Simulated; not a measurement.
CsCl-type TlI (high-temperature phase): smallest direct gap on the k points sampled by level of theory

No measured value is used here.

```csv
level (code),value (eV)
LDA+SOC,1.43
BLYP,2.11
PBEsol+SOC,1.50
r²SCAN+SOC,2.03
B3LYP (VWN-RPA form),3.10
HSE06+SOC,2.23
PBE0,3.22
r²SCAN0,3.53
Hartree–Fock,7.51
```

At these levels the smallest gap is indirect and lower: LDA+SOC 0.64, BLYP 1.72, PBEsol+SOC 0.69, r²SCAN+SOC 1.08, B3LYP (VWN-RPA form) 2.76, HSE06+SOC 1.33, PBE0 2.91, r²SCAN0 3.15, Hartree–Fock 6.97 eV. Computed values are for a static lattice. Spin–orbit coupling is included only where a level's name says +SOC; with heavier elements it mostly lowers gaps and can invert bands.  Values are at the measured cell. Cutoffs and k meshes differ between the levels. The program's density-functional and Hartree–Fock values are scalar-relativistic unless marked +SOC, with PAW data made under PBE.

The program is a first-principles code.
